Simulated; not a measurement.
Electronic density of states of amorphous Al28O44Zr, density 3.32 g/cm³, on a 2×2×2 Γ-centred mesh with a Gaussian width of 0.1 eV; energies count from the Fermi level, whose place inside the gap is arbitrary. Cell and mesh are small, so fine structure isn't converged. Computed with PBE, scalar-relativistic without spin-orbit coupling (plane waves to 420 eV, PAW). Sampling: a 2×2×2 Γ-centred mesh; Fermi-Dirac width 0.02 eV; no spin polarisation. At PBE the levels at the filled edge of the gap are localised (band-tail or defect states), and the nearest spread-out levels lie 4.1 eV apart at the zone centre.

The cell was made by melting and quenching with the CHGNet potential and then relaxed with DFT. O atoms were pushed apart under 1.9 Å during the dynamics, to hinder bonds among them. The hot cell started wider than the set density and was brought back towards it in steps. It is the lowest in DFT energy of 2 quenches. It is a model cell: composition and starting density were chosen by hand, and all elements were melted together. No dispersion term was used. Its density started from a set value of 3.21 and ended at 3.32 g/cm³. Cooling (nominally 410 K/ps over its main leg) ran many orders faster than in experiment, which tends to leave more defects and strain. Values belong to this one cell and scatter from quench to quench. The volume was free in the relaxation, at fixed shape. Stress components on the final sampling reach 0.7 GPa.

(E - EF (eV), states/(eV atom)): (-12.00, 0.00); (-11.90, 0.00); (-11.80, 0.00); (-11.70, 0.00); (-11.60, 0.00); (-11.50, 0.00); (-11.40, 0.00); (-11.30, 0.00); (-11.20, 0.00); (-11.10, 0.00); (-11.00, 0.00); (-10.90, 0.00); (-10.80, 0.00); (-10.70, 0.00); (-10.60, 0.00); (-10.50, 0.00); (-10.40, 0.00); (-10.30, 0.00); (-10.20, 0.00); (-10.10, 0.00); (-10.00, 0.00); (-9.90, 0.00); (-9.80, 0.00); (-9.70, 0.00); (-9.60, 0.00); (-9.50, 0.00); (-9.40, 0.00); (-9.30, 0.00); (-9.20, 0.00); (-9.10, 0.00); (-9.00, 0.00); (-8.90, 0.00); (-8.80, 0.01); (-8.70, 0.07); (-8.60, 0.17); (-8.50, 0.18); (-8.40, 0.14); (-8.30, 0.18); (-8.20, 0.28); (-8.10, 0.36); (-8.00, 0.32); (-7.90, 0.36); (-7.80, 0.43); (-7.70, 0.43); (-7.60, 0.40); (-7.50, 0.37); (-7.40, 0.39); (-7.30, 0.41); (-7.20, 0.43); (-7.10, 0.42); (-7.00, 0.41); (-6.90, 0.40); (-6.80, 0.41); (-6.70, 0.45); (-6.60, 0.45); (-6.50, 0.45); (-6.40, 0.50); (-6.30, 0.53); (-6.20, 0.54); (-6.10, 0.57); (-6.00, 0.57); (-5.90, 0.51); (-5.80, 0.51); (-5.70, 0.53); (-5.60, 0.52); (-5.50, 0.54); (-5.40, 0.54); (-5.30, 0.54); (-5.20, 0.55); (-5.10, 0.62); (-5.00, 0.62); (-4.90, 0.62); (-4.80, 0.63); (-4.70, 0.61); (-4.60, 0.64); (-4.50, 0.70); (-4.40, 0.70); (-4.30, 0.66); (-4.20, 0.67); (-4.10, 0.73); (-4.00, 0.75); (-3.90, 0.79); (-3.80, 0.76); (-3.70, 0.73); (-3.60, 0.79); (-3.50, 0.79); (-3.40, 0.78); (-3.30, 0.76); (-3.20, 0.78); (-3.10, 0.81); (-3.00, 0.72); (-2.90, 0.62); (-2.80, 0.64); (-2.70, 0.65); (-2.60, 0.64); (-2.50, 0.63); (-2.40, 0.61); (-2.30, 0.53); (-2.20, 0.38); (-2.10, 0.28); (-2.00, 0.24); (-1.90, 0.21); (-1.80, 0.15); (-1.70, 0.05); (-1.60, 0.00); (-1.50, 0.00); (-1.40, 0.00); (-1.30, 0.00); (-1.20, 0.00); (-1.10, 0.00); (-1.00, 0.00); (-0.90, 0.00); (-0.80, 0.00); (-0.70, 0.00); (-0.60, 0.00); (-0.50, 0.00); (-0.40, 0.00); (-0.30, 0.00); (-0.20, 0.00); (-0.10, 0.00); (0.00, 0.00); (0.10, 0.00); (0.20, 0.00); (0.30, 0.00); (0.40, 0.00); (0.50, 0.00); (0.60, 0.00); (0.70, 0.00); (0.80, 0.00); (0.90, 0.00); (1.00, 0.00); (1.10, 0.00); (1.20, 0.00); (1.30, 0.00); (1.40, 0.00); (1.50, 0.00); (1.60, 0.00); (1.70, 0.01); (1.80, 0.02); (1.90, 0.00); (2.00, 0.00); (2.10, 0.00); (2.20, 0.01); (2.30, 0.06); (2.40, 0.16); (2.50, 0.15); (2.60, 0.13); (2.70, 0.13); (2.80, 0.09); (2.90, 0.08); (3.00, 0.13); (3.10, 0.16); (3.20, 0.12); (3.30, 0.08); (3.40, 0.06); (3.50, 0.07); (3.60, 0.10); (3.70, 0.10); (3.80, 0.10); (3.90, 0.11); (4.00, 0.16); (4.10, 0.15); (4.20, 0.17); (4.30, 0.14); (4.40, 0.07); (4.50, 0.10); (4.60, 0.15); (4.70, 0.18); (4.80, 0.19); (4.90, 0.19); (5.00, 0.18); (5.10, 0.19); (5.20, 0.26); (5.30, 0.28); (5.40, 0.29); (5.50, 0.28); (5.60, 0.25); (5.70, 0.22); (5.80, 0.28); (5.90, 0.31); (6.00, 0.28); (6.10, 0.30); (6.20, 0.35); (6.30, 0.33); (6.40, 0.32)

The level gap on this mesh is 3.54 eV; the broadening fills part of it in the curve.
